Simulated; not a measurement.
Base system: AgCl in the rock salt structure (space group Fm-3m, No. 225; a = 5.611 Å). Axes: x, y, z lie along the cube axes.

Method: PBE, without spin-orbit coupling.

Before the change:

- Band gap = 0.92 eV
- Shortest interatomic distance = 2.806 Å

The change: compressive biaxial strain of 1.50 % in the plane normal to [001], as in epitaxy on a mismatched substrate; the out-of-plane cell vector and the atoms relax.

Q: Predict the new energy relative to the base, band gap and shortest interatomic distance.

A: The energy rises by 1.3 meV/atom; the band gap shrinks by 0.11 eV, from 0.92 eV to 0.81 eV; the shortest interatomic distance drops by 0.042 Å (2.806 Å → 2.764 Å).

Whether these cells are dynamically stable was not tested.
